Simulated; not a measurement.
A computed series for BAsO4: element substitutions

Start from BAsO4 (space group I-4, No. 82; a = 4.511 Å, c = 6.799 Å).

Each row replaces one element on all its sites; cell and atoms are relaxed.

Levels (PAW): PBEsol (420 eV, no spin-orbit coupling); HSE06 (420 eV, spin-orbit coupling left out).

Band gaps by level, all at the geometries relaxed with PBEsol:

| case | PBEsol | HSE06 |
|---|---|---|
| base | 4.59 eV | 6.65 eV |
| B → P | 2.62 eV | 3.74 eV |
| O → Se | 0.21 eV | 0.97 eV |

Single points use the geometry relaxed with PBEsol. HSE06 was sampled on its mesh, a few special points and the semilocal edge points, so its gap is an upper bound. Stability against distortions was not tested. As relaxed here, AsPO4 and BAsSe4 are hypothetical phases, not in the database extracts checked. AsPO4 changed shape or symmetry markedly on relaxing and may have left the parent's structure type. A zero or small gap of BAsSe4 can be the functional's error rather than a property of the material.
